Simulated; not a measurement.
Consider CdS in the zinc blende structure (space group F-43m, No. 216; a = 5.824 Å). Axes: x, y, z lie along the cube axes.

The values are results of DFT with PBEsol, PAW potentials and a 420 eV plane-wave cutoff, no SOC, not measurements.

Base values:

| Quantity | Result |
|---|---|
| Band gap | 1.01 eV |

Now apply this change: uniaxial strain ε_zz = −1.50 %, all other strain components held at zero; the atoms relax in the strained cell.

Task: Estimate the effect on the band gap, energy relative to the base and stress.

Result: The band gap is still 1.01 eV; the energy grows by 1.3 meV/atom; the stress (xx, yy, zz, yz, xz, xy; compression positive) is (0.87, 0.87, 1.14, 0.00, 0.00, 0.00) GPa.

No phonon test of stability was made.
